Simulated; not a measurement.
A self-consistent single point of BaAlSiH (P3m1, 4 atoms in the cell) with the unnamed code.

Method: PBEsol, default PAW files made with PBE (plane waves; the unnamed code).

The change in words: lattice scaled by 0.98; basis.ecutwfc: 420 eV → 295 eV. Reference geometry:
```
BaAlSiH
1.0
    4.31256     0.00000     0.00000
   -2.15628     3.73479     0.00000
    0.00000     0.00000     5.23624
Ba Al Si H
1 1 1 1
Direct
  0.00000   0.00000   0.00999
  0.66667   0.33333   0.46525
  0.33333   0.66667   0.54231
  0.66667   0.33333   0.13491
```

Reference input (self-consistent single point, DFT, PBEsol, plane waves, default PAW files made with PBE): basis.ecutwfc = 420 eV; kpoints.mp_grid.grid = 7 7 5; hamiltonian.xc = pbesol; hamiltonian.pseudopotentials = {kind: paw} (the program's default PAW files); scf.occupations.method = fermi_dirac; scf.occupations.width = 0.02 eV. This run's input differs from it in these lines:

Unnamed-code input:
```diff
@@ -2,5 +2,5 @@
   lattice:
-    - [4.312559, 0.000000, 0.000000]
-    - [-2.156279, 3.734785, 0.000000]
-    - [0.000000, 0.000000, 5.236237]
+    - [4.226308, 0.000000, 0.000000]
+    - [-2.113153, 3.660089, 0.000000]
+    - [0.000000, 0.000000, 5.131512]
   atoms:
@@ -11,3 +11,3 @@
 basis:
-  ecutwfc: 420.0
+  ecutwfc: 295.0
 kpoints:
```

Log, with long lists cut:

```
SCF iter   1: F=—  HF=-7026.093431 eV  |F-HF|=—  |Δ(HF+E_count)|=         —  Δρ=5.23e-3  dr2=2.29e-2  ethr=1.77e-3  ⟨swp⟩=7.4  Hψ=3035  notcnv=0
all-band conjugate gradients solve this SCF's bands
preconditioner: auto → Resta (q_TF=auto, 2.131 Å⁻¹)
SCF iter   2: F=—  HF=-7026.087314 eV  |F-HF|=—  |Δ(HF+E_count)|=   6.12e-3  Δρ=2.58e-3  dr2=5.84e-3  ethr=1.27e-4  ⟨swp⟩=2.0  Hψ=780  notcnv=0
SCF iter   3: F=—  HF=-7026.086041 eV  |F-HF|=—  |Δ(HF+E_count)|=   1.27e-3  Δρ=3.25e-4  dr2=1.34e-4  ethr=3.24e-5  ⟨swp⟩=2.0  Hψ=702  notcnv=0
SCF iter   4: F=—  HF=-7026.086016 eV  |F-HF|=—  |Δ(HF+E_count)|=   2.52e-5  Δρ=1.01e-4  dr2=1.43e-5  ethr=7.46e-7  ⟨swp⟩=2.0  Hψ=583  notcnv=0
SCF iter   5: F=—  HF=-7026.086133 eV  |F-HF|=—  |Δ(HF+E_count)|=   1.17e-4  Δρ=3.21e-5  dr2=1.39e-6  ethr=7.95e-8  ⟨swp⟩=2.7  Hψ=661  notcnv=0
SCF iter   6: F=-7026.086133 eV  HF=-7026.086133 eV  |F-HF|=1.93e-8  |Δ(HF+E_count)|=   7.34e-9  Δρ=6.05e-6  dr2=6.07e-8  ethr=5.56e-10  ⟨swp⟩=3.0  Hψ=1683  notcnv=0
SCF 1 converged in 6 iterations: F = -7026.086133 eV  dr2 = 6.07e-8
Free energy (F): -7026.086133 eV
Internal energy: -7026.086133 eV  (E = F + TS)
E sigma→0 (E₀):  -7026.086133 eV
Fermi energy:    7.748968 eV
--- Forces (eV/Å), atoms counted from 1 ---
  atom   1  Ba     0.00000000    -0.00000000    -0.16423398
  atom   2  Al     0.00000000     0.00000000     0.38441087
  atom   3  Si    -0.00000000    -0.00000000     0.10919226
  atom   4  H     -0.00000000    -0.00000000    -0.32929418
--- Stress (GPa, compression-positive) ---
        2.778860      -0.000000      -0.000000
       -0.000000       2.778860      -0.000000
        0.000000      -0.000000       1.168159
  P = ⅓ Tr σ = 2.2420 GPa (22.420 kbar)
  The stress holds the Pulay correction. Without it, at fixed plane waves, as pw.x and ABINIT print it: P = 1.1648 GPa
```

The run converged in 6 iterations. Against the reference run the free energy rises by 27.6 meV/atom, the pressure goes from -1.41 to 2.24 GPa, the largest force goes from 0.200 to 0.384 eV/Å and the gap on the mesh hardly changes (0.885 to 0.891 eV).

The starting cell comes from a database of computed structures (which also holds hypothetical and non-ambient phases and stackings), without a prior relaxation at this level. Its lattice was rescaled by up to half a per cent. One atom was moved a little off its site on purpose. For this run, on top of that: lattice scaled by 0.98. The unnamed code's pressure includes its estimate of the finite-basis (Pulay) stress. Without the estimate this run gives 1.16 GPa. The cutoff lies below the one recommended for these files, so the changes in energy, force and pressure mix the effect of compression with the error of the smaller basis and can't be put down to compression alone.
